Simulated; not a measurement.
O on the P site (O_P) in zinc-blende GaP (start: the P site; 64-site cell, 2×2×2 shifted sampling). Level of theory: PBE, PAW (plane waves to 420 eV). Total energies of the localised charge states, counted from that of charge +1, and their image corrections (point charge with alignment); the host's valence-band maximum lies at 6.699 eV on the cells' energy zero and its gap is 1.57 eV.

| charge | moment (μB) | E − E(first) (eV) | correction (eV) |
|---|---|---|---|
| +1 | not spin-polarised | 0.000 | 0.027 |
| 0 | 1.0 | 7.509 | 0.000 |
| −1 | not spin-polarised | 15.095 | 0.196 |

**Question.** Derive the transition levels above the valence-band maximum and say which of them are thermodynamic.

**Answer.** A level is the Fermi energy at which two charges have equal formation energy: ε(q/q′) = [E(q′) + corr(q′) − E(q) − corr(q)] / (q − q′) − E_VBM.
ε(+1/0) = [(7.509 + 0.000) − (0.000 + 0.027)] / 1 − 6.699 = 0.78 eV
ε(0/−1) = [(15.095 + 0.196) − (7.509 + 0.000)] / 1 − 6.699 = 1.08 eV
Thermodynamic levels at least 0.1 eV inside the gap: (+1/0) at 0.78 eV; (0/−1) at 1.08 eV. They hold to tenths of an eV in this cell. Charges with a result: +1, 0, −1. Others weren't obtained, and one of them could lie lower, also by skipping a charge.
